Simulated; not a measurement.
Input and output of a self-consistent single point for SrNiO3 (Cmmm, 5 atoms in the cell) (unnamed code).

Level of theory: PBEsol+U, PAW files made with PBE (plane waves; the unnamed code).

```
SrNiO3
1.0
    2.80681    -2.81455     0.00000
    2.80681     2.81455     0.00000
    0.00000     0.00000     3.97740
Sr Ni O
1 1 3
Direct
  0.50000   0.50000   0.50000
  0.00000   0.00000   0.00000
  0.00000   0.00000   0.50000
  0.50000   0.00000   0.00000
  0.00000   0.50000   0.00000
```
Moments meant for the start (each program seeds them in its own way; μB, in the order of the atoms Sr Ni O O O): 0.0 2.0 0.0 0.0 0.0.

Reference input (self-consistent single point, DFT, PBEsol, plane waves, PAW files made with PBE): basis.ecutwfc = 420 eV; kpoints.mp_grid.grid = 5 5 5; hamiltonian.xc = pbesol; hamiltonian.pseudopotentials = {kind: paw} (the program's default PAW files); magnetization.spin_polarized = true; scf.occupations.method = gaussian; scf.occupations.width = 0.1 eV. This run's input differs from it in these lines:

```diff
@@ -19,2 +19,6 @@
   pseudopotentials: { paw: { folder: ./paw }, kind: paw }
+  hubbard:
+    sites:
+      - { species: Ni, l: d, u_eff: 5.0 }
+    projectors: ortho-atomic
 magnetization:
```

The program printed (abridged):

```
SCF iter   1: F=—  HF=-10980.369444 eV  |F-HF|=—  |Δ(HF+E_count)|=         —  Δρ=2.28e-1 (↑7.67e-2 ↓2.28e-1)  dr2=3.82e1  dr2_m=5.59e0  M=0.237 μB ∫|m|=0.356 μB  β_m=0.30  ethr=3.10e-3  ⟨swp⟩=8.0  Hψ=7905  notcnv=0
all-band conjugate gradients solve this SCF's bands
preconditioner: auto → Kerker (q_TF=auto, 2.590 Å⁻¹)
spin=Collinear: Kerker preconditioning applied to the charge; magnetization (m = ρ↑ − ρ↓) channel mixes plain (no charge-response kernel on spin).
   [... lines left out ...]
iter 18 did not close the SCF: its close was put off for a magnetic moment that had not settled (scf_convergence_deferred on its scf_iter line)
SCF iter  18: F=-10977.400014 eV  HF=-10977.400014 eV  |F-HF|=3.67e-8  |Δ(HF+E_count)|=   2.16e-7  Δρ=1.32e-5 (↑1.32e-5 ↓1.18e-5)  dr2=6.65e-8  dr2_m=7.13e-8  M=0.000 μB ∫|m|=2.688 μB  β_m=0.97  ethr=2.17e-10  ⟨swp⟩=10.7  Hψ=8279  notcnv=0
SCF iter  19: F=-10977.400014 eV  HF=-10977.400014 eV  |F-HF|=1.05e-8  |Δ(HF+E_count)|=   2.07e-8  Δρ=5.99e-6 (↑5.99e-6 ↓3.02e-6)  dr2=1.75e-8  dr2_m=9.43e-9  M=0.000 μB ∫|m|=2.688 μB  ethr=1.45e-10  ⟨swp⟩=2.9  Hψ=5715  notcnv=0
SCF 1 converged in 19 iterations: F = -10977.400014 eV  dr2 = 1.75e-8
Crystal: 5 atoms, lattice volume = 62.842 Å³
Symmetry: 4 space group operations
k-points: 39 of 125
Initial density: read from a saved state, or passed on in memory by an earlier SCF of this step, an earlier step, the calling program or the single point that …
Starting moments: Σ|m| = 2 μB on 1 of 5 sites; this step starts from the density that it was given
Initial wavefunctions: those read from a saved state, or passed on in memory by an earlier step or the calling program
iter 1 solved again at ethr=3.80e-11 eV; its pass at ethr=2.17e-6 eV (dr2=1.75e-8 eV) is discarded
   [... lines left out ...]
preconditioner: auto → Kerker (q_TF=auto, 2.590 Å⁻¹)
spin=Collinear: Kerker preconditioning applied to the charge; magnetization (m = ρ↑ − ρ↓) channel mixes plain (no charge-response kernel on spin).
WARN: the net moment that the starting moments add up to was not kept …
Absolute magnetization: 2.6855 μB (∫|ρ↑−ρ↓|, with the PAW one-centre terms)
Free energy (F): -10977.400014 eV
Fermi energy:    8.074430 eV
   [... lines left out ...]
   [... zero for the other atoms too ...]
--- Stress (GPa, compression-positive) ---
      -12.083735       0.000000      -0.000000
        0.000000     -12.315615       0.000000
       -0.000000       0.000000     -12.271126
  P = ⅓ Tr σ = -12.2235 GPa (-122.235 kbar)
  The stress holds the Pulay correction. Without it, at fixed plane waves, as pw.x and ABINIT print it: P = -12.6123 GPa
Occupation matrices written to occupation_matrices
```

The run converged in 20 iterations. Against the reference run the pressure goes from -17.39 to -12.22 GPa and the size of the net moment goes from 0.22 to 0.00 μB/atom. The full log also holds: “iter 18 did not close the SCF: its close was put off for a magnetic moment that had not settled (scf_convergence_deferred on its scf_iter line)”.

The starting cell comes from a database of computed structures (which also holds hypothetical and non-ambient phases and stackings), without a prior relaxation at this level. Its lattice was rescaled by a random factor within 2.5 % of one. The magnetic order is the one reached from the typed start; others were not searched systematically. With U or open f shells several self-consistent states can exist. The net starting moment of 2 μB was not kept, yet the state is magnetic: Ni holds 1.25 μB and each O about -0.41 μB, which cancel in the cell. In the reference run the Ni and O moments are parallel, so the change in pressure holds both the effect of U and that of another magnetic state. With a pressure of about -12 GPa the cell is away from its equilibrium volume at this level. The unnamed code's pressure includes its estimate of the finite-basis (Pulay) stress.

These are the values that this program gave, and no reference: magnets with a U can end in a higher state.

Keys are those of the unnamed code.
